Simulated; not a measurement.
# Effect of Mg on a Ti site, symmetric start on TiS2

Consider a 27-atom supercell of TiS₂ in the CdI2 type structure (space group P-3m1, No. 164; a = 3.298 Å, c = 5.340 Å; layered, stacked along the Cartesian z axis) at its relaxed geometry.

Perturbation: one Ti atom is replaced by Mg, atoms relaxed at fixed cell.

Calculations: PBEsol-D3(BJ), PAW, 420 eV (spin-orbit coupling left out), earlier PAW set. Γ-centred 6×4×4 mesh, Fermi–Dirac width 0.05 eV.

```json
[
 {"quantity": "pressure", "base": "0.0 GPa", "changed": "0.9 GPa", "shift": "+0.9 GPa"},
 {"quantity": "energy gained by relaxation", "base": "–", "changed": "0.34 eV", "shift": "–"},
 {"quantity": "mean distance from the defect site to its nearest host atoms", "base": "2.38 Å", "changed": "2.48 Å", "shift": "+0.10 Å"}
]
```

In so small a cell the defect repeats every few ångströms: this is an ordered compound, not a dilute defect. The defect started on the symmetric site and kept its symmetry, so it may sit on a saddle. The final runs are not spin-polarised. The defect cell is not spin-polarised.
